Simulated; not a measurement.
The reference is Mo in the bcc (W type) structure (space group Im-3m, No. 229; relaxed with 0.1 eV smearing).

```
Mo
1.0
   -1.55576     1.55576     1.55576
    1.55576    -1.55576     1.55576
    1.55576     1.55576    -1.55576
Mo
1
Direct
  0.00000   0.00000   0.00000
```

Cartesian axes are those of the cell as printed.

The values are results of Kohn–Sham DFT with the LDA functional, run with PAW and 420 eV plane waves, no SOC, not measurements.

For the base:

```
Quantity                        Result
-----------------------------  -------
Pressure                       0.0 GPa
Shortest interatomic distance  2.695 Å
Band gap                          zero
```

One thing is altered: uniaxial strain ε_zz = −3.00 %, all other strain components held at zero, atoms relaxed at fixed cell.

### Question
What happens to the energy relative to the base?

### Answer
The energy goes up by 23 meV/atom.

### Question
How does this affect the pressure?

### Answer
The pressure (mean of the normal stresses, compression positive) goes from zero to 9.6 GPa.

### Question
Estimate the effect on the shortest interatomic distance.

### Answer
The shortest interatomic distance drops by 0.027 Å (2.695 Å → 2.668 Å).

### Question
Predict the new band gap.

### Answer
The band gap stays zero.

No phonon test of stability was made. All final runs are without spin polarisation.
